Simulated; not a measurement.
**Li: stress against strain**

Li (bcc, Im-3m, 20.268 Å³/atom at rest, cube axes along x, y and z) under a strain ε along a cube axis (axis z), the other axes held. PBE in a plane-wave DFT program (PAW, default set), 420 eV, 27×27×27 Γ-centred mesh, Fermi-Dirac smearing 0.10 eV; ions are relaxed within the symmetry of each cell. Stress is positive for a compressed cell.

Here s stands for strain and y for stress zz.

```csv
strain (%),stress zz (GPa)
-1.50,0.24
-1.00,0.16
-0.50,0.08
0.00,0.01
0.50,-0.07
1.00,-0.14
1.50,-0.21
3.00,?
```

Taking a straight line for y over the 7 complete rows: Means: s 0, y 0.010. About the means, the sum of products is -1.0500 and the sum of squares of s is 7.0000; the slope is their ratio. Least squares gives y = 0.010 - 0.1500·s. Residuals (row less fit): 0.005, 0.000, -0.005, 0.000, -0.005, 0.000, 0.005; standard error 0.004 (degrees of freedom: 5). The slope gives the elastic constant C11 = 15.0 ± 0.2 GPa.

**Question.** Estimate the missing y (s = 3.00); what did the run itself give?

**Answer.** y = 0.010 - 0.1500 × 3.0 = -0.440 GPa. The calculation gives -0.41 GPa, 0.030 GPa above the prediction (4.6 % of the range of y once this row is filled in). The row lies outside the fitted rows, so this is an extrapolation. The fitted rows scatter only by rounding.

In a metal these values are sensitive to mesh and smearing; energies are taken to zero smearing, stresses follow the free energy. Rows are the converged runs of the series near zero and its far end; series whose fitted rows scatter by over a few per cent of the range, as at a crossing or softening among them, aren't shown in this form. Most that stay on the fit to the last digits aren't either.
